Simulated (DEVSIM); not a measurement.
Structure: abrupt CdTe p-n junction, at 350 K.

| layer (left to right) | material | thickness (μm) | Nd (cm⁻³) | Na (cm⁻³) | τn (s) | τp (s) |
|---|---|---|---|---|---|---|
| 1 | CdTe | 4.00 | - | 2.3e16 | 1.4e-9 | 1.4e-9 |
| 2 | CdTe | 2.10 | 2.1e14 | - | 1.4e-9 | 1.4e-9 |

Left contact: ohmic. Right contact: ohmic. Voltage is applied to the left contact. Recombination: SRH at mid-gap, radiative, Auger. Mobility is μmin + (μ − μmin)/(1 + (N/Nref)^α).

The device is made up for the run: typed textbook-type constants, with dimensions and the other settings drawn at random. Values at 300 K; Nc and Nv go as T^1.5, mobilities as T to minus their exponent, the gap by Varshni's rule with the affinity fixed.

```csv
parameter,CdTe
gap (eV),1.5
affinity (eV),4.28
permittivity,10.2
Nc (cm⁻³),8e17
Nv (cm⁻³),1.8e19
μn (cm²/Vs),1000
μp (cm²/Vs),80
"μn,min",100
"μp,min",10
"Nref,n",1e17
"Nref,p",1e17
αn,0.6
αp,0.6
T exponent of μn,1.7
T exponent of μp,1.5
B (cm³/s),1e-10
Cn (cm⁶/s),1e-30
Cp (cm⁶/s),1e-30
Varshni α (eV/K),0.00031
Varshni β (K),108
```

Simulated with DEVSIM: 1D drift-diffusion, Boltzmann statistics, complete ionisation; no tunnelling, impact ionisation, image-force lowering or self-heating.

Base results: potential step across the device at zero bias (V) 1.022; dark forward voltage at 1 A/cm² (V) 0.885; largest field in the device at zero bias (V/cm) 12000.

Task: What follows from this one change: thickness of layer 2 2.1 → 1.3 μm?

Result: potential step across the device at zero bias little changed (1.022 V); dark forward voltage at 1 A/cm² 0.885 → 0.879 V; largest field in the device at zero bias little changed (13000 V/cm).

Task: What follows from this one change: temperature 350 → 400 K?

Result: potential step across the device at zero bias 1.022 → 0.927 V; dark forward voltage at 1 A/cm² 0.885 → 0.772 V; largest field in the device at zero bias little changed (12000 V/cm).

Task: What follows from this one change: thickness of layer 1 4 → 20 μm?

Result: potential step across the device at zero bias little changed (1.022 V); dark forward voltage at 1 A/cm² 0.885 → 0.894 V; largest field in the device at zero bias little changed (12000 V/cm).

Task: What follows from this one change: doping Na of layer 1 2.3e+16 → 6.9e+17 cm^-3?

Result: potential step across the device at zero bias 1.022 → 1.124 V; dark forward voltage at 1 A/cm² little changed (0.884 V); largest field in the device at zero bias 12000 → 53000 V/cm.

Task: What follows from this one change: doping Nd of layer 2 2.1e+14 → 2.1e+13 cm^-3?

Result: potential step across the device at zero bias 1.022 → 0.952 V; dark forward voltage at 1 A/cm² 0.885 → 0.875 V; largest field in the device at zero bias 12000 → 10000 V/cm.

Task: What follows from this one change: minority lifetime in layer 2 1.4e-09 → 4.2e-11 s?

Result: potential step across the device at zero bias little changed (1.022 V); dark forward voltage at 1 A/cm² 0.885 → 0.859 V; largest field in the device at zero bias little changed (12000 V/cm).
